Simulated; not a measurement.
Antifluorite K₂O, treated with HSE06 (plane waves, PAW).

Numerical settings: plane-wave cutoff 460 eV, 8×8×8 k mesh, Fermi–Dirac smearing 0.01 eV, scalar-relativistic PAW data made under PBE.

The cell is scaled about its equilibrium volume:

```tsv
V (Å³/atom)	P (GPa)	direct gap at Γ (eV)	smallest gap on the k mesh (eV)
20.655	1.90	3.890	3.313
21.198	0.93	3.741	3.206
21.742	0.09	3.600	3.105
22.201	-0.54	3.488	3.022
22.829	-1.29	3.342	2.915
```

The fundamental gap (3.09 eV at the equilibrium volume, on the SCF mesh) lies elsewhere than Γ–Γ.
